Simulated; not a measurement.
Structures of equal composition on the (100) surface of rock-salt TiN: C on all N sites of the second plane; C on all N sites of the top plane. The slabs share one bottom face, and each structure is named by its start. These are constructed structures in small cells; real faces may alloy, dewet or reconstruct in larger ones, and not all known structures of the face are among them. Slabs of about 13 Å with all that they carry, Fermi-Dirac smearing of 0.1 eV. Bottom of the slabs: a bare face, its two planes held. Relaxed from the named starts with such symmetry as they have, on meshes of like density; energies extrapolated to zero smearing; no spin-orbit coupling, no U. Spin-polarised runs, if any, are marked in brackets, and their order is one that fits the cell; the others ran without spin.

Host crystal: rock-salt TiN, a metal or without a clear band gap (PBE).

Computed with PBE (plane waves to 420 eV, PAW).

Q: Rank these by energy per 1x1 cell (lowest first), as PBE gives it.

A: C on all N sites of the second plane (0.000 eV), C on all N sites of the top plane (0.415 eV)
